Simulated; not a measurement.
This concerns the formation energy of LaBi (rock salt, Fm-3m) from the elements. Reaction: La (P6₃/mmc) + Bi (R-3m) → LaBi (rock salt). A negative value means that the right-hand side lies lower. The value is per atom of the solid.

LaBi (rock salt, Fm-3m), 2 atoms in the cell; this is a cell from a database of computed structures that this text hasn't matched to a measured one, k-point mesh 12×12×12 on the run's own vectors.
```yaml
crystal:
  lattice:
    - [0.00000, 3.32942, 3.32942]
    - [3.32942, 0.00000, 3.32942]
    - [3.32942, 3.32942, 0.00000]
  atoms:
    - { symbol: La, position: [0.50000, 0.50000, 0.50000] }
    - { symbol: Bi, position: [0.00000, 0.00000, 0.00000] }
```

La (P6₃/mmc), 4 atoms in the cell, k-point mesh 18×18×6 on the run's own vectors. Conventional cell: a = b = 3.769 Å, c = 12.113 Å, α = β = 90.00°, γ = 120.00°.

Bi (R-3m), 2 atoms in the cell, k-point mesh 16×16×16 on the run's own vectors. Conventional cell: a = 4.5795 Å, b = 4.5795 Å, c = 12.1908 Å, α = 90.00°, β = 90.00°, γ = 120.00°.

Computed with an electronic-structure code (plane waves, PAW), the program's default PAW set, cutoff 420 eV. The structures are at rest with PBE. Neutral cells; Fermi-Dirac smearing of at most 0.10 eV in the solids, energies taken to zero width. A dispersion term (D3(BJ), or D4 for r2SCAN) was computed beside these levels and is taken off wherever the name lacks it. No zero-point or thermal terms. Spin-orbit coupling is left out.

**Question.** Give the value at the level PBE.

**Answer.** -1.07 eV/atom, for La (P6₃/mmc) + Bi (R-3m) → LaBi (rock salt).

The program is a quantum-chemistry and plane-wave code.
